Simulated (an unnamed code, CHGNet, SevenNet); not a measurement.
## Equilibrium volume per atom of corundum Ga2O3 (metastable phase) at several levels of theory

No measured value is used here.

```
level (code)           value (Å³/atom)
---------------------  ---------------
CHGNet 0.3.0 (CHGNet)            10.03
SevenNet-0 (SevenNet)            10.05
LDA (unnamed code)                      9.41
PBE (unnamed code)                     10.06
PBEsol (unnamed code)                   9.71
PBE-D3(BJ) (unnamed code)               9.89
PBE-D4 (unnamed code)             (withheld)
rVV10 (unnamed code)              (withheld)
r²SCAN (unnamed code)             (withheld)
```

Q: What belongs in the gaps?

A: 
- PBE-D4 (unnamed code), value (Å³/atom): 9.82
- rVV10 (unnamed code), value (Å³/atom): 10.19
- r²SCAN (unnamed code), value (Å³/atom): 9.64

Cutoffs and k meshes differ between the levels. The unnamed code's density-functional and Hartree–Fock values are scalar-relativistic unless marked +SOC, with PAW data made under PBE.

Machine-learned potentials (CHGNet 0.3.0, SevenNet-0) are trained on DFT data, which may include these solids.
